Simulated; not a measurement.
Calculation: PBE (plane waves to 420 eV, PAW).

Electrostatic potential energy of an electron, averaged over planes parallel to the surface, in eV from the highest filled level, for the (100) surface of germanium, 2 pairs of surface atoms bonded, Cl on both atoms of one pair (paired Ge at depth 0.0 Å), H elsewhere (bottom of the slab: built like the top, H on every dangling bond, free):

| z (Å) | V (eV) |
|---|---|
| 4.08 | 4.76 |
| 4.37 | 4.76 |
| 4.67 | 4.76 |
| 4.96 | 4.76 |
| 5.25 | 4.76 |
| 5.54 | 4.76 |
| 5.83 | 4.76 |
| 6.12 | 4.76 |
| 6.42 | 4.75 |
| 6.71 | 4.74 |
| 7.00 | 4.72 |
| 7.29 | 4.67 |
| 7.58 | 4.54 |
| 7.87 | 4.24 |
| 8.17 | 3.32 |
| 8.46 | 2.63 |
| 8.75 | 2.86 |
| 9.04 | 1.52 |
| 9.33 | -0.92 |
| 9.62 | -2.87 |
| 9.92 | -3.71 |
| 10.21 | -3.66 |
| 10.50 | -3.81 |
| 10.79 | -3.81 |
| 11.08 | -4.03 |
| 11.37 | -3.53 |
| 11.67 | -2.75 |
| 11.96 | -2.49 |
| 12.25 | -3.10 |
| 12.54 | -3.59 |
| 12.83 | -3.24 |
| 13.12 | -2.62 |
| 13.42 | -2.71 |
| 13.71 | -3.33 |
| 14.00 | -3.75 |
| 14.29 | -3.27 |
| 14.58 | -2.59 |
| 14.87 | -2.66 |
| 15.17 | -3.37 |
| 15.46 | -3.78 |
| 15.75 | -3.26 |
| 16.04 | -2.61 |
| 16.33 | -2.64 |
| 16.62 | -3.38 |
| 16.92 | -3.74 |
| 17.21 | -3.21 |
| 17.50 | -2.63 |
| 17.79 | -2.66 |
| 18.08 | -3.35 |
| 18.37 | -3.60 |
| 18.67 | -3.01 |
| 18.96 | -2.49 |
| 19.25 | -2.83 |
| 19.54 | -3.66 |
| 19.83 | -4.07 |
| 20.12 | -3.84 |
| 20.42 | -3.83 |
| 20.71 | -3.67 |
| 21.00 | -3.64 |
| 21.29 | -2.61 |
| 21.58 | -0.52 |
| 21.87 | 1.95 |
| 22.17 | 3.08 |
| 22.46 | 2.37 |
| 22.75 | 1.77 |
| 23.04 | 1.81 |
| 23.33 | 2.46 |
| 23.62 | 3.75 |
| 23.92 | 4.99 |
| 24.21 | 5.47 |
| 24.50 | 5.64 |
| 24.79 | 5.70 |
| 25.08 | 5.73 |
| 25.37 | 5.74 |
| 25.67 | 5.74 |
| 25.96 | 5.74 |
| 26.25 | 5.74 |
| 26.54 | 5.74 |
| 26.83 | 5.74 |
| 27.12 | 5.74 |
| 27.42 | 5.74 |

Slab: 44 atoms, 15.2 Å thick at the start with caps and adatoms; k 4x4x1, smearing 0.025 eV, dipole-corrected; 4 atoms held, the rest relaxed; start symmetry kept, larger cells not searched; no spin, no spin-orbit, no U. It is one candidate, not shown to be the stable structure of the face.

**Question.** The surface cell has an area of 66.36 Å². What dipole along the normal does the step between the two vacuum levels imply?

**Answer.** the top vacuum level lies 0.98 eV above the bottom one; p = −ε₀ A ΔV (ε₀ = 0.005526 e/(V·Å)) gives -0.36 e·Å a cell.
